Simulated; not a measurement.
## A computed series for K2S: pressure series

Consider K₂S in the anti-fluorite structure (space group Fm-3m, No. 225; a = 7.336 Å).

Cell and atoms are relaxed at each pressure.

The values are results of PBEsol, no spin-orbit coupling, not measurements.

| pressure (GPa) | band gap (eV) |
|---|---|
| -2 | 2.03 |
| 0 | 2.35 |
| 0.3 | 2.38 |
| 0.7 | 2.43 |
| 1.5 | ? |
| 3 | 2.63 |
| 5 | 2.76 |
| 7.5 | 2.90 |
| 10 | 3.01 |

Problem. Fit E_g = E₀ + αP + βP² to the rows shown and predict the withheld row.

Solution. Least squares on the printed values gives E₀ = 2.33 eV, α = 118 meV/GPa, β = -5.2 meV/GPa² (largest residual 0.04 eV); this predicts 2.49 eV, and the run gives 2.50 eV, in agreement.

Load acts through the strain it causes; cell and atoms are relaxed under it. No phonon test of stability was made. Competing high-pressure phases were not computed.
